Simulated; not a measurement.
Start from CdSiP$_{2}$ in the chalcopyrite structure (space group I-42d, No. 122; a = 5.644 Å, c = 10.500 Å).

Modification: cell and atoms relaxed at a pressure of 2.1 GPa.

Levels (PAW): PBEsol (420 eV, without spin-orbit coupling); r2SCAN (500 eV, no spin-orbit coupling); HSE06 (420 eV, spin-orbit coupling left out).

At the geometry relaxed with PBEsol, these levels gave the following band gaps, in shuffled order: (a) 1.93 eV, (b) 1.18 eV, (c) 1.53 eV.

### Question
Match each gap to its level.

### Answer
(a) HSE06; (b) PBEsol; (c) r2SCAN.

Single points use the geometry relaxed with PBEsol. Load acts through the strain it causes; cell and atoms are relaxed under it. Stability against distortions was not tested.
